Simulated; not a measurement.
ScPt, thickness series

The reference is ScPt in the CsCl type structure (space group Pm-3m, No. 221; a = 3.260 Å). Axes: x, y, z lie along the cube axes.

Free-standing slabs (2 atom(s) a layer) normal to [110] with 15 Å of vacuum; in-plane cell held at bulk.

Computed with PBEsol (plane waves to 420 eV, PAW, no spin-orbit coupling).

Notes on the quantities. layer's space group: with vacuum; excess energy per area of both faces: slab less bulk energy over the cell's area: twice a surface energy; uncertain by up to 0.1 J/m².

```tsv
case	layer's space group	excess energy per area of both faces	thickness between the outermost nuclei
1 layer	Pmmm (No. 47)	–	–
2 layers	Pmma (No. 51)	2.64 J/m²	2.36 Å
3 layers	Pmmm (No. 47)	2.7 J/m²	4.64 Å
4 layers	Pmma (No. 51)	2.6 J/m²	6.97 Å
5 layers	Pmmm (No. 47)	2.6 J/m²	9.26 Å
6 layers	Pmma (No. 51)	2.6 J/m²	11.59 Å
7 layers	Pmmm (No. 47)	2.6 J/m²	13.88 Å
```

 
From two layers on, the excess energy is constant within its uncertainty.

The excess energy carries the mismatch between the slab's and the bulk's meshes. No phonon test of stability was made. The final runs are not spin-polarised.

The program is a first-principles code.
